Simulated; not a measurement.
Here is the system:

```
CELL_PARAMETERS angstrom
     -0.01388     2.23798     2.23798
      2.23798    -0.01388     2.23798
      2.22410     2.22410     0.00000
ATOMIC_POSITIONS crystal
  C  0.00000 0.00000 0.00000
  Ta 0.50000 0.50000 0.50000
```

No spin polarisation.

Level of theory: PBE, PAW, cutoff 420 eV, no SOC, earlier PAW set. Settings: 22×22×22 k-points, 0.1 eV Fermi–Dirac smearing.

**Question.** What is the computed space group?

**Answer.** Immm (No. 71).

**Question.** Estimate the band gap.

**Answer.** Zero.

**Question.** Predict the stress (xx, yy, zz, yz, xz, xy; compression positive).

**Answer.** (0.0, 0.0, 0.0, 0.0, 0.0, 2.2) GPa.

The cells carry an imposed strain or load. Whether these cells are dynamically stable was not tested. All final runs are without spin polarisation. The cell was made from TaC in the rock salt structure (space group Fm-3m, No. 225) by this change: tensor shear ε_xy = −0.62 %.
